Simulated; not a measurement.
InP (F-43m) under biaxial stress in (001) (compression positive): electron conductivity mass by PBE with spin-orbit coupling, rigid bands (plane waves, PAW). The unloaded cell, whose axes the loads refer to:

```yaml
crystal:
  lattice:
    - [0.00000, 2.93899, 2.93899]
    - [2.93899, 0.00000, 2.93899]
    - [2.93899, 2.93899, 0.00000]
  atoms:
    - { symbol: In, position: [0.00000, 0.00000, 0.00000] }
    - { symbol: P, position: [0.25000, 0.25000, 0.25000] }
```

```csv
biaxial stress in (001) (compression positive) (GPa),volume per atom (Å³),electron conductivity mass (mₑ)
-2,25.90,0.0542
-1,25.64,?
0,25.39,0.0642
1,25.14,0.0677
2,24.89,0.0706
3,24.65,0.0728
```

Fit a straight line to ln(electron conductivity mass) against the load over the rows given, and predict the row at -1 GPa.

The means are x̄ = 0.800 GPa and ȳ = -2.7249; Σ(x − x̄)(y − ȳ) = 0.8753 and Σ(x − x̄)² = 14.80, so the slope is 5.91 % per GPa, and the rows given lie within 2.6 % of the line. At -1 GPa the line gives 0.0589 mₑ; the calculation gives 0.0598 mₑ, 1.4 % from it.

Masses are for dilute carriers at 300 K, harmonic means over directions unless an axis is named. Stresses and pressures are the targets of the relaxation. The structure type is held at every load. Geometry: cell and atoms relaxed with PBEsol.
